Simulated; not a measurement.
L1₀ (CuAu-type) FePt: cohesive energy by level of theory

No measured value is used here.

```csv
level (code),value (eV/atom),cell (Å³/atom)
LDA,[?],13.02
PBE,5.46,14.02
PBEsol,6.25,13.42
r²SCAN,[?],13.91
B3LYP (VWN-RPA form),3.97,14.72
HSE06,4.66,14.16
PBE0,4.64,14.16
r²SCAN0,4.70,14.08
r²SCANh,5.17,13.95
```

### Question
Some entries are withheld; supply them.

### Answer

- LDA, value (eV/atom): 6.94
- r²SCAN, value (eV/atom): 5.51

Free atoms are spin-polarised, in the lowest state found; at levels without +SOC their spin–orbit coupling is left out. Spin-polarised runs: LDA (parallel moments), PBE (parallel moments), PBEsol (parallel moments), r²SCAN (parallel moments), B3LYP (VWN-RPA form) (parallel moments), HSE06 (parallel moments), PBE0 (parallel moments), r²SCAN0 (parallel moments), r²SCANh (parallel moments). Density-functional levels without +SOC have no spin–orbit coupling, which shifts binding energies of heavy elements. PBE, PBEsol, B3LYP (VWN-RPA form), HSE06, PBE0, r²SCAN0, r²SCANh: the free atom's electronic state is in doubt. Each level is taken at its own relaxed cell. Cutoffs and k meshes differ between the levels. The program's density-functional and Hartree–Fock values are scalar-relativistic unless marked +SOC, with PAW data made under PBE.
